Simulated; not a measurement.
The starting structures come from a database of crystals and need not be the phases stable at ambient conditions.

**Evanescent states of SnSe$_{2}$ (P-3m1, CdI2 type, not sure to be the ambient phase, 3 atoms a cell, 25.6 Å³ an atom) along the normal of (111)**

Method: r2SCAN (plane waves, PAW).

The gap is the functional's own. No spin-orbit coupling. Mid-gap values are interpolated on the energy grid.

Energies count from the valence-band top; κ is the least over a 6×6 mesh across the current.

| E (eV) | κ (1/Å) | where |
|---|---|---|
| 0.03 | 0.059 | off Γ |
| 0.07 | 0.095 | off Γ |
| 0.12 | 0.115 | off Γ |
| 0.17 | (withheld) | Γ |
| 0.23 | (withheld) | Γ |
| 0.28 | 0.115 | Γ |
| 0.33 | (withheld) | Γ |
| 0.38 | (withheld) | Γ |
| 0.42 | (withheld) | off Γ |
| 0.47 | 0.101 | off Γ |
| 0.53 | 0.090 | off Γ |
| 0.57 | 0.077 | off Γ |

What belongs in the gaps?


- 0.17, κ (1/Å): 0.116
- 0.23, κ (1/Å): 0.116
- 0.33, κ (1/Å): 0.114
- 0.38, κ (1/Å): 0.112
- 0.42, κ (1/Å): 0.110
